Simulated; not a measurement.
Surface energy of the (221) surface of fcc Ag in its 1x1 cell, outermost plane spacing 0.69 Å in the ideal cut, worked from total energies, which count from the potentials' own zero.

Computed with PBE (plane waves to 420 eV, PAW).

Set-up: 16 atoms, 10.4 Å thick at the start (thin: gaps and levels are the slab's own); mesh 13x5x1; 0.1 eV smearing; dipole correction on; all atoms relaxed; start symmetry kept, larger cells not searched; no spin, no spin-orbit, no U.

```
quantity                                              value
------------------------------------------  ---------------
slab, Ag16                                  -121446.1684 eV
bulk cell, Ag, on the slab's in-plane mesh    -7590.5533 eV
area of one face                                  25.814 Å²
```

### Question
What surface energy follows, as the mean over the slab's two faces?

### Answer
the slab holds N = 16 bulk cells, so E(slab) − N·E(bulk) = 2.685 eV. Divided by 2A = 51.63 Å² this is 52.0 meV/Å², and with 1 eV/Å² = 16.02 J/m², γ = 0.83 J/m².
